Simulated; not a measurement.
**PBE-D3(BJ) against r2SCAN+rVV10: TaS2, pressure 2.1 GPa**

Base system: TaS2 in the CdI2 type structure (space group P-3m1, No. 164; a = 3.329 Å, c = 5.785 Å; layered, stacked along the Cartesian z axis).

(Cell as relaxed with PBE-D3(BJ).)

Levels (PAW): PBE-D3(BJ) (420 eV, scalar-relativistic without spin-orbit coupling); r2SCAN+rVV10 (500 eV, no SOC).

Each level relaxes its own structure.

```csv
base,PBE-D3(BJ),r2SCAN+rVV10
volume per atom,18.51 Å³,19.48 Å³
lattice parameter a,3.329 Å,3.366 Å
band gap,zero,zero
```

The change: cell and atoms relaxed at a pressure of 2.1 GPa.

```
quantity         PBE-D3(BJ)  r2SCAN+rVV10
---------------  ----------  ------------
volume per atom    17.78 Å³           [?]
c/a ratio             1.709           [?]
```

**Question.** Predict the r2SCAN+rVV10 column.

**Answer.** 
- volume per atom, r2SCAN+rVV10: 18.62 Å³
- c/a ratio, r2SCAN+rVV10: 1.727

PBE-D3(BJ)'s volume per atom lies 0.84 Å³ below r2SCAN+rVV10's (4.5 %); PBE-D3(BJ)'s c/a ratio lies 0.018 below r2SCAN+rVV10's. Neither level is exact; r2SCAN+rVV10 is the comparison here, not a measurement.

Load acts through the strain it causes; cell and atoms are relaxed under it. Stability against distortions was not tested. The final runs are not spin-polarised. An odd electron count without spin: TaS2.
